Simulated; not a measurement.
Start of a relaxation of (AlSb)6/(InP)6 zinc blende (001) superlattice on InP:

```
CELL_PARAMETERS angstrom
      4.21475     0.00000     0.00000
      0.00000     4.21475     0.00000
      0.00000     0.00000    37.11051
ATOMIC_POSITIONS crystal
  Al 0.00000 0.00000 0.00000
  Sb 0.50000 0.00000 0.04321
  Al 0.50000 0.50000 0.08642
  Sb 0.00000 0.50000 0.12963
  Al 0.00000 0.00000 0.17285
  Sb 0.50000 0.00000 0.21606
  Al 0.50000 0.50000 0.25927
  Sb 0.00000 0.50000 0.30248
  Al 0.00000 0.00000 0.34569
  Sb 0.50000 0.00000 0.38890
  Al 0.50000 0.50000 0.43212
  Sb 0.00000 0.50000 0.47533
  In 0.00000 0.00000 0.51699
  P  0.50000 0.00000 0.55712
  In 0.50000 0.50000 0.59724
  P  0.00000 0.50000 0.63736
  In 0.00000 0.00000 0.67748
  P  0.50000 0.00000 0.71760
  In 0.50000 0.50000 0.75772
  P  0.00000 0.50000 0.79785
  In 0.00000 0.00000 0.83797
  P  0.50000 0.00000 0.87809
  In 0.50000 0.50000 0.91821
  P  0.00000 0.50000 0.95833
```

All values below come from PBE (plane waves to 420 eV, PAW). No spin–orbit coupling. Its k-point mesh 6×6×1, Fermi–Dirac width 0.01 eV.

Held fixed: cell quantities a, b, angles; free forces relaxed under 0.02 eV/Å.

### Question
What does it relax into, and how much energy is released?

### Answer
The energy falls by 0.491 eV, and the end has space group Pmm2, which the start had and the run cannot lower.

```
CELL_PARAMETERS angstrom
      4.21475     0.00000     0.00000
      0.00000     4.21475     0.00000
      0.00000     0.00000    37.22585
ATOMIC_POSITIONS crystal
  Al 0.00000 0.00000 0.99559
  Sb 0.50000 0.00000 0.03891
  Al 0.50000 0.50000 0.08213
  Sb 0.00000 0.50000 0.12554
  Al 0.00000 0.00000 0.16890
  Sb 0.50000 0.00000 0.21230
  Al 0.50000 0.50000 0.25566
  Sb 0.00000 0.50000 0.29904
  Al 0.00000 0.00000 0.34240
  Sb 0.50000 0.00000 0.38577
  Al 0.50000 0.50000 0.42919
  Sb 0.00000 0.50000 0.47203
  In 0.00000 0.00000 0.52126
  P  0.50000 0.00000 0.56125
  In 0.50000 0.50000 0.60136
  P  0.00000 0.50000 0.64134
  In 0.00000 0.00000 0.68132
  P  0.50000 0.00000 0.72133
  In 0.50000 0.50000 0.76131
  P  0.00000 0.50000 0.80134
  In 0.00000 0.00000 0.84131
  P  0.50000 0.00000 0.88135
  In 0.50000 0.50000 0.92130
  P  0.00000 0.50000 0.96197
```
